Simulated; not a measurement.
Input and output of a relaxation of cell and atoms for Zn3N2 (Ia-3, 40 atoms in the cell).

Level of theory: revPBE, PAW files made with PBE (plane waves).

```yaml
crystal:
  lattice:
    - [-4.77396, 4.77396, 4.77396]
    - [4.77396, -4.77396, 4.77396]
    - [4.77396, 4.77396, -4.77396]
  atoms:
    - { symbol: N, position: [0.50000, 0.50000, 0.50000] }
    - { symbol: N, position: [0.50000, 0.00000, 0.00000] }
    - { symbol: N, position: [0.00000, 0.00000, 0.50000] }
    - { symbol: N, position: [0.00000, 0.50000, 0.00000] }
    - { symbol: N, position: [0.25000, 0.71650, 0.46650] }
    - { symbol: N, position: [0.75000, 0.78350, 0.03350] }
    - { symbol: N, position: [0.46650, 0.25000, 0.71650] }
    - { symbol: N, position: [0.03350, 0.75000, 0.78350] }
    - { symbol: N, position: [0.71650, 0.46650, 0.25000] }
    - { symbol: N, position: [0.78350, 0.03350, 0.75000] }
    - { symbol: N, position: [0.75000, 0.28350, 0.53350] }
    - { symbol: N, position: [0.25000, 0.21650, 0.96650] }
    - { symbol: N, position: [0.53350, 0.75000, 0.28350] }
    - { symbol: N, position: [0.96650, 0.25000, 0.21650] }
    - { symbol: N, position: [0.28350, 0.53350, 0.75000] }
    - { symbol: N, position: [0.21650, 0.96650, 0.25000] }
    - { symbol: Zn, position: [0.53610, 0.77370, 0.54340] }
    - { symbol: Zn, position: [0.73030, 0.99270, 0.95660] }
    - { symbol: Zn, position: [0.76970, 0.72630, 0.26240] }
    - { symbol: Zn, position: [0.96390, 0.50730, 0.23760] }
    - { symbol: Zn, position: [0.54340, 0.53610, 0.77370] }
    - { symbol: Zn, position: [0.95660, 0.73030, 0.99270] }
    - { symbol: Zn, position: [0.26240, 0.76970, 0.72630] }
    - { symbol: Zn, position: [0.23760, 0.96390, 0.50730] }
    - { symbol: Zn, position: [0.77370, 0.54340, 0.53610] }
    - { symbol: Zn, position: [0.99270, 0.95660, 0.73030] }
    - { symbol: Zn, position: [0.72630, 0.26240, 0.76970] }
    - { symbol: Zn, position: [0.50730, 0.23760, 0.96390] }
    - { symbol: Zn, position: [0.46390, 0.22630, 0.45660] }
    - { symbol: Zn, position: [0.26970, 0.00730, 0.04340] }
    - { symbol: Zn, position: [0.23030, 0.27370, 0.73760] }
    - { symbol: Zn, position: [0.03610, 0.49270, 0.76240] }
    - { symbol: Zn, position: [0.45660, 0.46390, 0.22630] }
    - { symbol: Zn, position: [0.04340, 0.26970, 0.00730] }
    - { symbol: Zn, position: [0.73760, 0.23030, 0.27370] }
    - { symbol: Zn, position: [0.76240, 0.03610, 0.49270] }
    - { symbol: Zn, position: [0.22630, 0.45660, 0.46390] }
    - { symbol: Zn, position: [0.00730, 0.04340, 0.26970] }
    - { symbol: Zn, position: [0.27370, 0.73760, 0.23030] }
    - { symbol: Zn, position: [0.49270, 0.76240, 0.03610] }
```

Reference input (self-consistent single point, DFT, revPBE, plane waves, PAW files made with PBE): basis.ecutwfc = 420 eV; kpoints.mp_grid.grid = 3 3 3; hamiltonian.xc = revpbe; hamiltonian.pseudopotentials = {kind: paw} (the program's default PAW files); scf.occupations.method = cold; scf.occupations.width = 0.05 eV. This run's input differs from it in these lines:

Input:
```diff
@@ -47,3 +47,3 @@
 basis:
-  ecutwfc: 420.0 eV
+  ecutwfc: 590.0 eV
 kpoints:
@@ -55,2 +55,4 @@
   occupations: { method: cold, width: 0.05 eV }
+relax:
+  cell: {}
 output:
```

Output (repeated stretches shortened):

```
   [... SCF lines of the steps left out ...]
relax step   1: F+E_penalty+E_count = -85901.83195977 eV  Δ(F+E_penalty+E_count) = +0.000e0 eV  max|allowed force component| = 8.728e-1 eV/Å  Δτ_max = 0.0000 Å  P = +18.645 GPa  Ω = 435.208 Å³  (10 SCF iters, dr2 threshold 1.00e-7 eV, accepted)
relax step   2: F+E_penalty+E_count = -85904.17811840 eV  Δ(F+E_penalty+E_count) = -2.346e0 eV  max|allowed force component| = 5.309e-1 eV/Å  Δτ_max = 0.0337 Å  P = +8.129 GPa  Ω = 460.645 Å³  energy of the carried Pulay correction = -6.631e-3 eV  [...]
   [... lines left out ...]
relax step   6: F+E_penalty+E_count = -85905.42231897 eV  Δ(F+E_penalty+E_count) = -5.824e-2 eV  max|allowed force component| = 3.236e-3 eV/Å  Δτ_max = 0.0338 Å  P = +0.004 GPa  Ω = 487.316 Å³  energy of the carried Pulay correction = -1.319e-2 eV  [...]
relax step   7: F+E_penalty+E_count = -85905.43501448 eV  Δ(F+E_penalty+E_count) = -1.270e-2 eV  max|allowed force component| = 2.970e-3 eV/Å  Δτ_max = 0.0000 Å  P = +0.003 GPa  Ω = 487.316 Å³  stress off target by 3.30e-3 GPa  SCF on the basis [...]
basis re-selected at this cell: Δ(F+E_penalty+E_count) = -1.270e-2 eV, ΔP = -0.001 GPa vs the last step
the relaxation is at rest under the 24 symmetry operations that the run kept from its start: a minimum is not shown …
Stability not checked (fill_not_monotonic)
Free energy (F): -85905.435014 eV
Internal energy: -85905.440704 eV  (E = F + TS)
   [... lines left out ...]
Fermi energy:    9.279136 eV
  cell:  # Å, volume = 487.3158 Å³
   [... lines left out ...]
    - { symbol: Zn, position: [0.22866057520392769, 0.4507102132893632, 0.4792809714486528] }
    - { symbol: Zn, position: [0.02857075815928964, 0.0492897867106368, 0.27795036191456446] }
    - { symbol: Zn, position: [0.27133942479607226, 0.7506203962447251, 0.22204963808543554] }
    - { symbol: Zn, position: [0.47142924184071033, 0.7493796037552748, 0.02071902855134719] }
```

The run converged. 

Summary of the result:
```
Property                                                                           Result
-----------------------------------------------  ----------------------------------------
Free energy E − TS (on the zero of these files)                            -85905.4350 eV
Fermi level (on the code's own zero)                                              9.28 eV
Pressure                                                                         0.00 GPa
Largest force (vector length)                                                  0.003 eV/Å
Final cell                                       a = b = c = 8.586 Å, α = β = γ = 109.47°
Final volume per atom                                                            12.18 Å³
Relaxation steps                                                                        7
```

The starting cell was generated: these elements placed on a structure prototype, without a prior relaxation; it need not be a known phase or ordering of this composition. Its lattice was rescaled by a random factor within 2.5 % of one. The relaxation keeps the symmetry of its start, so its end need not be a minimum. The program's pressure includes its estimate of the finite-basis (Pulay) stress. The run gives no clean gap (levels at the Fermi energy touch, overlap or are partly filled at this smearing), which alone does not show that the compound is a metal.

Cost on one core of a shared machine: roughly 5 min.
